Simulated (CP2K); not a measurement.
# How a calculation on AgCO₃ (R-3c, 10 atoms in the cell) responds to its settings

AgCO$_{3}$ has the trigonal space group R-3c, hexagonal axes (No. 167), Pearson symbol hR10. Cell: a = b = 4.9665 Å, c = 15.9181 Å, α = β = 90.00°, γ = 120.00°. Ag on 6b has 6 O at 2.290 Å (octahedral). C on 6a is coordinated by 3 O at 1.287 Å (trigonal planar). O on 18e is surrounded by 1 C at 1.287 Å and 2 Ag at 2.290 Å (trigonal planar). (Neighbours: up to the widest gap in distance over summed covalent radii, below 1.35, at either atom; cation-cation and far metal-metal contacts left out.)
(The calculation used a cell of 10 atoms; values per cell refer to that cell.)

Base run A: LDA (Pade form), GPW, DZVP-MOLOPT-SR-GTH basis, GTH-PADE potentials (GTH_POTENTIALS) run with CP2K, self-consistent single point.

Its settings: CUTOFF = 500 Ry; REL_CUTOFF = 40 Ry; SMEAR/METHOD = FERMI_DIRAC; ELECTRONIC_TEMPERATURE = 1160.45 K; KPOINTS/SCHEME = MONKHORST-PACK 4 4 4; GAMMA_CENTERED = T; XC_FUNCTIONAL = PADE; Ag/BASIS_SET = DZVP-MOLOPT-SR-GTH-q11; Ag/POTENTIAL = GTH-PADE-q11; C/BASIS_SET = DZVP-MOLOPT-SR-GTH-q4; C/POTENTIAL = GTH-PADE-q4; O/BASIS_SET = DZVP-MOLOPT-SR-GTH-q6; O/POTENTIAL = GTH-PADE-q6; METHOD = GPW; EPS_DEFAULT = 1e-10; NGRIDS = 5; SCF_GUESS = ATOMIC; EPS_SCF = 1e-07; MAX_SCF = 100; ADDED_MOS = 11.

The starting cell comes from a database of computed structures (which also holds hypothetical and non-ambient phases and stackings), without a prior relaxation at this level. Values carry the incompleteness of an atom-centred basis. In the base run, with a pressure of about -4 GPa the cell is away from its equilibrium volume at this level. The run gives no clean gap (levels at the Fermi energy touch, overlap or are partly filled at this smearing), which alone does not show that the compound is a metal. All runs are without spin polarisation, though Ag(II) is d⁹ and can carry a moment, so a magnetic state, perhaps with a gap, was not tried. Only one k-mesh was used, so small shifts in force between smearings may come partly from the mesh.

ΔF is the free energy per atom less that of run A. 

Run A gave: pressure (GPa) -4.30; largest force (eV/Å) 0.058; TS (meV/atom) 17.0.

Runs:
- B: SMEAR/METHOD: FERMI_DIRAC → GAUSSIAN; ELECTRONIC_TEMPERATURE: 1160.45 K → default; SIGMA: default → 0.05 eV
- C: SMEAR/METHOD: FERMI_DIRAC → GAUSSIAN; ELECTRONIC_TEMPERATURE: 1160.45 K → default; SIGMA: default → 0.3 eV
- D: ELECTRONIC_TEMPERATURE: 1160.45 K → 2320.9 K
- E: ELECTRONIC_TEMPERATURE: 1160.45 K → 3481.36 K
- F: SMEAR/METHOD: FERMI_DIRAC → METHFESSEL_PAXTON; ELECTRONIC_TEMPERATURE: 1160.45 K → default; SIGMA: default → 0.1 eV
- G: SMEAR/METHOD: FERMI_DIRAC → METHFESSEL_PAXTON; ELECTRONIC_TEMPERATURE: 1160.45 K → default; SIGMA: default → 0.3 eV
- H: SMEAR/METHOD: FERMI_DIRAC → MARZARI_VANDERBILT; ELECTRONIC_TEMPERATURE: 1160.45 K → default; SIGMA: default → 0.1 eV
- I: SMEAR/METHOD: FERMI_DIRAC → MARZARI_VANDERBILT; ELECTRONIC_TEMPERATURE: 1160.45 K → default; SIGMA: default → 0.2 eV

Q: What does run I change against A?

A: The free energy rises by 9.0 meV/atom, the pressure hardly changes (-4.30 to -4.33 GPa) and the largest force moves little (0.058 to 0.061 eV/Å).

Q: What does run F change against A?

A: The free energy rises by 8.8 meV/atom, the pressure hardly changes (-4.30 to -4.36 GPa) and the largest force goes from 0.058 to 0.042 eV/Å.

```
run  ΔF (meV/atom)  pressure (GPa)  largest force (eV/Å)  TS (meV/atom)
---  -------------  --------------  --------------------  -------------
A             0.00           -4.30                 0.058           17.0
B              8.4           -4.35                 0.048            0.5
C             -3.2           -4.29                 0.058           23.0
D            -23.0           -4.23                 0.050           56.4
E            -55.2           -4.08                 0.047          107.6
F              8.8           -4.36                 0.042           -0.5
G              8.3           -4.33                 0.065            1.9
H              9.1           -4.36                 0.039           -0.8
I              9.0           -4.33                 0.061            0.8
```
